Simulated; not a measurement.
A computed series for TiAl: response to strain

Consider TiAl (space group P4/mmm, No. 123; a = 2.813 Å, c = 4.062 Å; relaxed with 0.1 eV smearing). Axes: x, y, z lie along a, b, c of the conventional cell.

Strains are applied to the cell and any free atomic positions relax; under biaxial strain the out-of-plane vector relaxes too.

Computed with plane-wave PAW DFT at the r2SCAN level (unnamed code 500 eV), scalar-relativistic without spin-orbit coupling, earlier PAW set.

Notes on the quantities. pressure: mean of the normal stresses, compression positive.

```csv
change,shortest interatomic distance,pressure,space group
base,2.813 Å,0.0 GPa,P4/mmm (No. 123)
"biaxial strain −4.36 %, plane normal [001], relaxed out of plane",2.690 Å,6.4 GPa,P4/mmm (No. 123)
"biaxial strain −2.66 %, plane normal [001], relaxed out of plane",2.738 Å,(withheld),P4/mmm (No. 123)
"biaxial strain −0.72 %, plane normal [001], relaxed out of plane",2.792 Å,0.9 GPa,P4/mmm (No. 123)
"biaxial strain +1.75 %, plane normal [001], relaxed out of plane",2.842 Å,-2.0 GPa,P4/mmm (No. 123)
"biaxial strain +2.58 %, plane normal [001], relaxed out of plane",2.840 Å,-2.8 GPa,P4/mmm (No. 123)
"biaxial strain +3.37 %, plane normal [001], relaxed out of plane",2.838 Å,-3.4 GPa,P4/mmm (No. 123)
isotropic strain +0.81 %,2.835 Å,-2.8 GPa,P4/mmm (No. 123)
uniaxial strain ε_xx = +0.94 %,2.813 Å,-1.1 GPa,Pmmm (No. 47)
tensor shear ε_yz = −3.64 %,2.770 Å,0.8 GPa,P2/m (No. 10)
```

Q: What pressure belongs in the blank?

A: 
- biaxial strain −2.66 %, plane normal [001], relaxed out of plane, pressure: 3.7 GPa

Stability against distortions was not tested. The final runs are not spin-polarised.
